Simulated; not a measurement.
## Effect of Se vacancy on CdSe

Take an 8-atom supercell of CdSe in the zinc blende structure (space group F-43m, No. 216; a = 6.196 Å) at its relaxed geometry as the base.

Perturbation: one Se atom is removed, atoms relaxed at fixed cell, starting from a slightly rattled geometry.

Calculations: PBE, PAW, 420 eV (no spin-orbit coupling). Settings: 4×4×4 k-points, 0.01 eV Fermi–Dirac smearing.

The pressure goes from zero to -1.2 GPa and two of the Cd atoms next to the vacancy move together into a pair 2.80 Å apart. The mean distance from the defect site to its nearest host atoms shrinks by 0.05 Å to 2.63 Å.

Final structure:

```xyz
7
Lattice="-6.1963 0.0000 0.0000 0.0000 0.0000 6.1963 0.0000 6.1963 0.0000" Properties=species:S:1:pos:R:3 pbc="T T T"
Se    -4.6481     1.5523     4.5477
Se    -4.6466     4.7203     1.5196
Se    -1.8334     1.6724     1.4006
Cd     0.1434     0.3991     0.2574
Cd    -2.8920     3.4694    -0.3980
Cd    -3.2763    -0.7658     3.8384
Cd     0.1450     2.8129     2.6706
```

In so small a cell the defect repeats every few ångströms: this is an ordered compound, not a dilute defect. The defect cell is spin-polarised and ends with 0.0 μB.
